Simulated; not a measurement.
Take an 18-atom supercell of TaSi$_{2}$ (space group P6_222, No. 180) at its relaxed geometry as the base.

```xyz
18
Lattice="7.1382 -4.1212 0.0000 2.3794 4.1212 0.0000 0.0000 0.0000 6.5606" Properties=species:S:1:pos:R:3 pbc="T T T"
Ta     2.3794     0.0000     0.0000
Ta     7.1382     0.0000     0.0000
Ta     1.1897     2.0606     2.1869
Ta     3.5691    -2.0606     2.1869
Ta     5.9485    -2.0606     4.3738
Ta     3.5691     2.0606     4.3738
Si     7.1382    -2.8079     0.0000
Si     4.7588     1.3133     0.0000
Si     3.6214     0.6567     2.1869
Si     8.3802     0.6567     2.1869
Si     8.3802    -0.6567     4.3738
Si     3.6214    -0.6567     4.3738
Si     2.3794     2.8079     0.0000
Si     4.7588    -1.3133     0.0000
Si     5.8962    -0.6567     2.1869
Si     1.1374    -0.6567     2.1869
Si     1.1374     0.6567     4.3738
Si     5.8962     0.6567     4.3738
```

All numbers come from an electronic-structure code, PBEsol, PAW, cutoff 420 eV, no spin-orbit coupling.

Before the change:

The mean distance from the defect site to its nearest host atoms comes out as 2.60 Å and the pressure is 0.0 GPa.

Now apply this change: a neutral W on a Ta site, atoms relaxed at fixed cell, starting from a slightly rattled geometry.

Question: How does this affect the largest displacement of a host atom from its site in the perfect cell?

Answer: The largest displacement of a host atom from its site in the perfect cell amounts to 0.02 Å.

Question: Predict the new mean distance from the defect site to its nearest host atoms.

Answer: The mean distance from the defect site to its nearest host atoms decreases by 0.02 Å (2.60 Å → 2.58 Å).

Question: How does this affect the pressure?

Answer: The pressure goes from zero to -2.3 GPa.

In so small a cell the defect repeats every few ångströms: this is an ordered compound, not a dilute defect. The final runs are not spin-polarised. The cell with W, Ta5WSi12, has an odd electron count. The defect cell is not spin-polarised.
